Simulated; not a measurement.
**A constructed model of the (110) surface of bcc W, a pseudomorphic layer of Fe in the host's stacking (bottom of the slab: a bare face, its two planes held)**

These are PBE (plane waves to 420 eV, PAW) values and carry that method's errors.

Model: 7-atom slab, 13.9 Å thick at the start with caps and adatoms (thin: gaps and levels are the slab's own), 14x14x1 mesh, Fermi-Dirac 0.1 eV, dipole correction, 2 atoms held, the rest relaxed; held to the start's symmetry, so lower structures may exist; spin-polarised, started with 3 μB on Fe and none on W; orders that need a larger cell were not tried, no spin-orbit, no U. It is one candidate, not shown to be the stable structure of the face.

The work function of the top face is 4.23 eV and the magnetic moment of the cell comes out as 2.33 μB. The cost comes out as very roughly 9 core-minutes.
